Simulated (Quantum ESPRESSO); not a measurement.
Input and output of a self-consistent single point for KTlSe2 (I4/mcm, 8 atoms in the cell) (Quantum ESPRESSO)

Method of the run: LDA (PZ), GBRV 1.5 ultrasoft (LDA) pseudopotentials (plane waves; Quantum ESPRESSO).

The input file:

```fortran
&control
   calculation = 'scf'
   prefix = 'scf'
   outdir = './out'
   pseudo_dir = './'
   tprnfor = .true.
   tstress = .true.
/
&system
   ibrav = 0
   celldm(1) = 12.790793408
   nat = 8
   ntyp = 3
   ecutwfc = 40
   ecutrho = 200
   occupations = 'fixed'
   nbnd = 42
/
&electrons
   conv_thr = 1.0d-10
   mixing_beta = 0.7
/
ATOMIC_SPECIES
K     39.0983  k_lda_v1.4.uspp.F.UPF
Tl   204.3800  tl_lda_v1.2.uspp.F.UPF
Se    78.9710  se_lda_v1.uspp.F.UPF
CELL_PARAMETERS alat
  -0.600998312     0.600998312     0.526879548
   0.600998312    -0.600998312     0.526879548
   0.600998312     0.600998312    -0.526879548
ATOMIC_POSITIONS angstrom
K     0.000000000    0.000000000    1.783117500
K     0.000000000    0.000000000    5.349352500
Tl    0.000000000    4.067915000    1.783117500
Tl    4.067915000    0.000000000    1.783117500
Se    1.435160412    5.503075412    0.000000000
Se    2.632754588   -1.435160412    3.566235000
Se    2.632754588    1.435160412    0.000000000
Se    1.435160412    2.632754588    3.566235000
K_POINTS automatic
3 3 3  0 0 0
```

Output (repeated stretches shortened):

```
     Message from routine setup:
     using ibrav=0 with symmetry is DISCOURAGED, use correct ibrav instead
     G-vector sticks info
     --------------------
     sticks:   dense  smooth     PW     G-vecs:    dense   smooth      PW
     Sum        2323    1865    521                76099    54395    8003

     bravais-lattice index     =            0
     lattice parameter (alat)  =      12.7908  a.u.
     unit-cell volume          =    1592.9799 (a.u.)^3
     number of atoms/cell      =            8
     number of atomic types    =            3
     number of electrons       =        68.00
     number of Kohn-Sham states=           42
     kinetic-energy cutoff     =      40.0000  Ry
     charge density cutoff     =     200.0000  Ry
     scf convergence threshold =      1.0E-10
     mixing beta               =       0.7000
     number of iterations used =            8  plain     mixing
     Exchange-correlation= SLA  PZ   NOGX NOGC
                           (   1   1   0   0   0   0   0)

     crystal axes: (cart. coord. in units of alat)
               a(1) = (  -0.600998   0.600998   0.526880 )
               a(2) = (   0.600998  -0.600998   0.526880 )
               a(3) = (   0.600998   0.600998  -0.526880 )

     reciprocal axes: (cart. coord. in units 2 pi/alat)
               b(1) = (  0.000000  0.831949  0.948984 )
               b(2) = (  0.831949  0.000000  0.948984 )
               b(3) = (  0.831949  0.831949  0.000000 )

     ./k_lda_v1.4.uspp.F.UPF
     Pseudo is Ultrasoft + core correction, Zval =  9.0
     Using radial grid of  841 points,  6 beta functions with:
     Q(r) pseudized with  6 coefficients,  rinner =    1.500   1.500   1.500
                                                       1.500   1.500

     ./tl_lda_v1.2.uspp.F.UPF
     Pseudo is Ultrasoft + core correction, Zval = 13.0
     Using radial grid of  899 points,  6 beta functions with:
     Q(r) pseudized with  6 coefficients,  rinner =    1.100   1.100   1.100
                                                       1.100   1.100

     ./se_lda_v1.uspp.F.UPF
     Pseudo is Ultrasoft + core correction, Zval =  6.0
     Using radial grid of  877 points,  6 beta functions with:
     Q(r) pseudized with  8 coefficients,  rinner =    1.300   1.300   1.300
                                                       1.300   1.300

     atomic species   valence    mass     pseudopotential
     K                 9.00    39.09830     K ( 1.00)
     Tl               13.00   204.38000     Tl( 1.00)
     Se                6.00    78.97100     Se( 1.00)

     16 Sym. Ops., with inversion, found ( 8 have fractional translation)

   Cartesian axes

     site n.     atom                  positions (alat units)
         1        K      tau(   1) = (   0.0000000   0.0000000   0.2634398  )
         2        K      tau(   2) = (   0.0000000   0.0000000   0.7903193  )
         3        Tl     tau(   3) = (   0.0000000   0.6009983   0.2634398  )
         4        Tl     tau(   4) = (   0.6009983   0.0000000   0.2634398  )
         5        Se     tau(   5) = (   0.2120322   0.8130305   0.0000000  )
         6        Se     tau(   6) = (   0.3889661  -0.2120322   0.5268795  )
         7        Se     tau(   7) = (   0.3889661   0.2120322   0.0000000  )
         8        Se     tau(   8) = (   0.2120322   0.3889661   0.5268795  )

     number of k points=     6
                       cart. coord. in units 2pi/alat
        k(    1) = (   0.0000000   0.0000000   0.0000000), wk =   0.0740741
        k(    2) = (   0.2773164   0.2773164   0.0000000), wk =   0.2962963
        k(    3) = (   0.2773164   0.0000000   0.3163278), wk =   0.5925926
        k(    4) = (   0.5546327   0.2773164   0.3163278), wk =   0.5925926
        k(    5) = (  -0.0000000  -0.0000000   0.6326557), wk =   0.1481481
        k(    6) = (  -0.0000000   0.5546327  -0.0000000), wk =   0.2962963

     Dense  grid:    76099 G-vectors     FFT dimensions: (  60,  60,  60)

     Smooth grid:    54395 G-vectors     FFT dimensions: (  54,  54,  54)

     Initial potential from superposition of free atoms

     starting charge      66.9873, renormalised to      68.0000

     negative rho (up, down):  9.499E-02 0.000E+00

     Self-consistent Calculation

     iteration #  1     ecut=    40.00 Ry     beta= 0.70
     Davidson diagonalization with overlap
     ethr =  1.00E-02,  avg # of iterations =  3.8

     Threshold (ethr) on eigenvalues was too large:
     Diagonalizing with lowered threshold

     Davidson diagonalization with overlap
     ethr =  9.22E-04,  avg # of iterations =  3.0

     negative rho (up, down):  1.001E-01 0.000E+00

     total energy              =    -576.47457013 Ry
     estimated scf accuracy    <       0.61114133 Ry

     iteration #  2     ecut=    40.00 Ry     beta= 0.70
     Davidson diagonalization with overlap
     ethr =  8.99E-04,  avg # of iterations =  4.0

     negative rho (up, down):  1.007E-01 0.000E+00

     total energy              =    -576.68239410 Ry
     estimated scf accuracy    <       0.44828468 Ry

     iteration #  3     ecut=    40.00 Ry     beta= 0.70
     Davidson diagonalization with overlap
     ethr =  6.59E-04,  avg # of iterations =  2.0

     negative rho (up, down):  1.024E-01 0.000E+00

     total energy              =    -576.77129014 Ry
     estimated scf accuracy    <       0.00475974 Ry

   [... 5 blocks of this kind left out ...]

     iteration #  9     ecut=    40.00 Ry     beta= 0.70
     Davidson diagonalization with overlap
     ethr =  4.10E-12,  avg # of iterations = 15.0

     negative rho (up, down):  1.026E-01 0.000E+00

     total energy              =    -576.77807038 Ry
     estimated scf accuracy    <          4.2E-10 Ry

     iteration # 10     ecut=    40.00 Ry     beta= 0.70
     Davidson diagonalization with overlap
     ethr =  6.20E-13,  avg # of iterations = 11.0

     negative rho (up, down):  1.026E-01 0.000E+00

     End of self-consistent calculation

          k = 0.0000 0.0000 0.0000 (  6833 PWs)   bands (ev):

   -24.2406 -24.1963  -8.2086  -7.9567  -7.9567  -7.8777  -7.8777  -7.7408
    -7.6498  -7.2591  -7.2591  -7.2081  -5.9465  -5.8258  -5.7801  -5.7801
    -5.7533  -5.7171  -5.5645  -5.2137  -5.0471  -5.0471  -0.6969  -0.1388
     1.5239   2.3917   2.3917   2.5989   2.5989   3.7732   4.4319   4.6146
     4.8029   4.8029   5.8431   7.1327   8.9598   9.5374  10.2244  10.2244
    10.9499  10.9509

          k = 0.2773 0.2773 0.0000 (  6798 PWs)   bands (ev):

   -24.2404 -24.1964  -8.2406  -8.1289  -7.9462  -7.8807  -7.8711  -7.7399
    -7.4224  -7.2446  -7.2345  -7.1530  -5.9117  -5.8326  -5.7813  -5.7802
    -5.7494  -5.7123  -5.5650  -5.2683  -5.2334  -5.0404  -0.8294  -0.4162
     1.9548   2.2572   2.7197   3.1611   3.2478   3.9392   4.0374   4.0928
     4.2363   4.8250   6.5343   6.7389   8.6276   9.5598   9.9126  10.0062
    10.0983  10.3132

   [... 4 blocks of this kind left out ...]

     highest occupied, lowest unoccupied level (ev):     4.8250    5.8431

!    total energy              =    -576.77807038 Ry
     estimated scf accuracy    <          1.7E-11 Ry

     The total energy is the sum of the following terms:
     one-electron contribution =    -124.91326097 Ry
     hartree contribution      =      97.39484609 Ry
     xc contribution           =    -258.69689189 Ry
     ewald contribution        =    -290.56276361 Ry

     convergence has been achieved in  10 iterations

     negative rho (up, down):  1.026E-01 0.000E+00

     Forces acting on atoms (cartesian axes, Ry/au):

     atom    1 type  1   force =     0.00000000    0.00000000    0.00000000
     atom    2 type  1   force =    -0.00000000   -0.00000000   -0.00000000
     atom    3 type  2   force =     0.00000000    0.00000000    0.00000000
     atom    4 type  2   force =    -0.00000000   -0.00000000    0.00000000
     atom    5 type  3   force =    -0.00391065   -0.00391065    0.00000000
     atom    6 type  3   force =     0.00391065    0.00391065    0.00000000
     atom    7 type  3   force =     0.00391065   -0.00391065   -0.00000000
     atom    8 type  3   force =    -0.00391065    0.00391065   -0.00000000

     Total force =     0.011061     Total SCF correction =     0.000004

     negative rho (up, down):  1.026E-01 0.000E+00
          total   stress  (Ry/bohr**3)                   (kbar)     P=      -31.59
  -0.00020830   0.00000000   0.00000000          -30.64        0.00        0.00
   0.00000000  -0.00020830   0.00000000            0.00      -30.64        0.00
   0.00000000   0.00000000  -0.00022773            0.00        0.00      -33.50

   JOB DONE.
```

The run converged in 10 iterations.

The starting cell comes from a database of computed structures (which also holds hypothetical and non-ambient phases and stackings), without a prior relaxation at this level. Spin-orbit coupling is off. With a pressure of about -3 GPa the cell is away from its equilibrium volume at this level.

Cost on one core of a shared machine: roughly 80 s.
